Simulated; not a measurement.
Start from Li₂Ca in the cubic Laves (MgCu2 type) structure (space group Fd-3m, No. 227; a = 8.673 Å).

All numbers come from PBEsol (plane waves to 420 eV, PAW, no spin-orbit coupling).

For the base:

- Pressure: 0.0 GPa
- Band gap: zero

Now apply this change: an isotropic linear strain of +3.66 %, atoms relaxed at fixed cell.

Q: How does this affect the pressure, energy relative to the base and band gap?

A: The pressure goes from zero to -1.5 GPa; the energy rises by 15 meV/atom; the band gap stays zero.

No phonon test of stability was made.

The program is an electronic-structure code.
